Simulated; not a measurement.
A self-consistent single point of In2Au3 (P-3m1, 5 atoms in the cell) with the unnamed code.

Method of the run: PBEsol with spin-orbit coupling, PAW files made with PBE (plane waves; the unnamed code).

```
In2Au3
1.0
    4.57401     0.00000     0.00000
   -2.28700     3.96121     0.00000
    0.00000     0.00000     5.68874
In Au
2 3
Direct
  0.66667   0.33333   0.32167
  0.33333   0.66667   0.67833
  0.66667   0.33333   0.80654
  0.33333   0.66667   0.19346
  0.00000   0.00000   0.00000
```

Reference input (self-consistent single point, DFT, PBEsol, plane waves, PAW files made with PBE): basis.ecutwfc = 420 eV; kpoints.mp_grid.grid = 7 7 5; hamiltonian.xc = pbesol; hamiltonian.pseudopotentials = {kind: paw} (an earlier, softer set of the program's PAW files); scf.occupations.method = gaussian; scf.occupations.width = 0.136 eV. This run's input differs from it in these lines:

Unnamed-code input:
```diff
@@ -18,3 +18,6 @@
   xc: pbesol
-  pseudopotentials: { paw: { folder: ./paw }, kind: paw }
+  pseudopotentials: { paw: { folder: ./paw }, kind: paw_fr }
+magnetization:
+  noncollinear: true
+  spin_orbit: true
 scf:
```

The program printed (abridged):

```
SCF iter   1: F=—  HF=-50201.688043 eV  |F-HF|=—  |Δ(HF+E_count)|=         —  Δρ=1.51e-1  dr2=4.49e1  dr2_m=0.00e0 (ungated)  ethr=3.10e-3  |M|=0.00e0 ∫|m|=0.00e0 μB  |m|>n=0.0e0 m-floor=0.0e0 τ_xc=0.0e0  β_m=0.30  ⟨swp⟩=6.8  Hψ=7449  notcnv=0  defer=26
all-band conjugate gradients solve this SCF's bands
preconditioner: auto → Kerker (q_TF=auto, 2.632 Å⁻¹)
spin=Noncollinear: Kerker preconditioning applied to the charge; magnetization (m_x, m_y, m_z) channels mix plain (no charge-response kernel on spin).
   [... lines left out ...]
SCF iter  11: F=—  HF=-50192.541925 eV  |F-HF|=—  |Δ(HF+E_count)|=   5.43e-7  Δρ=9.84e-6  dr2=1.34e-7  dr2_m=0.00e0 (ungated)  ethr=2.36e-9  |M|=0.00e0 ∫|m|=0.00e0 μB  |m|>n=0.0e0 m-floor=0.0e0 τ_xc=0.0e0  β_m=1.00  ⟨swp⟩=2.0  Hψ=2262  notcnv=0  defer=330
SCF iter  12: F=-50192.541925 eV  HF=-50192.541925 eV  |F-HF|=1.07e-9  |Δ(HF+E_count)|=   6.15e-8  Δρ=2.86e-6  dr2=1.12e-8  dr2_m=0.00e0 (ungated)  ethr=1.20e-10  |M|=0.00e0 ∫|m|=0.00e0 μB  |m|>n=0.0e0 m-floor=0.0e0 τ_xc=0.0e0  ⟨swp⟩=11.6  Hψ=7135  notcnv=0
SCF 1 converged in 12 iterations: F = -50192.541925 eV  dr2 = 1.12e-8
Magnetization: |M| = 0.0000 μB,  M = (+0.0000, +0.0000, +0.0000) μB
Absolute magnetization: 0.0000 μB (∫|m|)
  site 0: m = (+0.0000, +0.0000, +0.0000) μB, |m| = 0.0000 μB  (R = 1.13 Å)
  site 1: m = (+0.0000, +0.0000, +0.0000) μB, |m| = 0.0000 μB  (R = 1.13 Å)
  site 2: m = (+0.0000, +0.0000, +0.0000) μB, |m| = 0.0000 μB  (R = 1.13 Å)
  site 3: m = (+0.0000, +0.0000, +0.0000) μB, |m| = 0.0000 μB  (R = 1.13 Å)
  site 4: m = (+0.0000, +0.0000, +0.0000) μB, |m| = 0.0000 μB  (R = 1.18 Å)
Free energy (F): -50192.541925 eV
Internal energy: -50192.529176 eV  (E = F + TS)
E sigma→0 (E₀):  -50192.535550 eV
Entropy (-TS):   -0.012749 eV (-2.550 meV/atom)
Fermi energy:    15.329977 eV
--- Forces (eV/Å), atoms counted from 1 ---
   [... lines left out ...]
  atom   5  Au     0.00000000     0.00000000     0.00000000
--- Stress (GPa, compression-positive) ---
       -0.362120      -0.000000       0.000000
        0.000000      -0.362120       0.000000
        0.000000       0.000000      -0.382616
  P = ⅓ Tr σ = -0.3690 GPa (-3.690 kbar)
  The stress holds the Pulay correction. Without it, at fixed plane waves, as pw.x and ABINIT print it: P = -0.5428 GPa
```

The run converged in 12 iterations. Against the reference run the pressure goes from 0.57 to -0.37 GPa and the largest force goes from 0.099 to 0.128 eV/Å.

The starting cell comes from a database of computed structures (which also holds hypothetical and non-ambient phases and stackings), without a prior relaxation at this level. Its lattice was rescaled by a random factor within 2.5 % of one. The unnamed code's pressure includes its estimate of the finite-basis (Pulay) stress.

Cost on one core of a shared machine: roughly 50 s.
